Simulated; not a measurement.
A geometry from early in the relaxation of Pt on monolayer 1H MoS2, one in a 3x3 cell, started at the site 'over Mo at depth 1.6 Å'.

Host crystal: monolayer 1H MoS2, with a band gap (PBE, scalar-relativistic without spin-orbit coupling).

```
CELL_PARAMETERS angstrom
      9.55396     0.00000     0.00000
     -4.77698     8.27397     0.00000
      0.00000     0.00000    22.50000
ATOMIC_POSITIONS crystal
  Mo 0.11047 0.22149 0.50080
  Mo 0.11106 0.55729 0.50008
  Mo 0.11116 0.88652 0.50010
  Mo 0.44580 0.22102 0.50010
  Mo 0.44444 0.55556 0.50000
  Mo 0.44394 0.88818 0.50003
  Mo 0.77503 0.22122 0.50010
  Mo 0.77723 0.55495 0.50007
  Mo 0.77483 0.88628 0.50009
  S  0.22524 0.10707 0.57045
  S  0.22462 0.45047 0.57051
  S  0.22310 0.77788 0.57015
  S  0.55445 0.10912 0.57015
  S  0.55470 0.44349 0.56925
  S  0.55382 0.77680 0.56996
  S  0.88132 0.10692 0.57044
  S  0.88855 0.44381 0.56925
  S  0.88857 0.77746 0.56925
  S  0.22194 0.11038 0.43153
  S  0.22107 0.44368 0.43138
  S  0.22255 0.77763 0.43007
  S  0.55475 0.10968 0.43008
  S  0.55557 0.44378 0.43051
  S  0.55419 0.77672 0.43020
  S  0.88794 0.11024 0.43154
  S  0.88813 0.44417 0.43056
  S  0.88819 0.77669 0.43058
  Pt 0.11043 0.22140 0.63476
```

Model: 28-atom slab, 2x2x1 mesh, Fermi-Dirac 0.01 eV, dipole correction, one frame; held to the part of the start's symmetry that mesh and held atoms allow; spin-polarised, no spin-orbit, no U, no dispersion correction.

**Question.** Which of the free atoms feel forces over three tenths of the largest in PBE run with an electronic-structure code, and what are they? Held atoms (counted from 1): 5.

**Answer.** 

```csv
atom,Fx (eV/Å),Fy,Fz
Pt28,0.00,0.00,-1.41
S10,0.05,-0.03,0.56
S16,-0.05,-0.04,0.56
S11,0.01,0.05,0.55
```
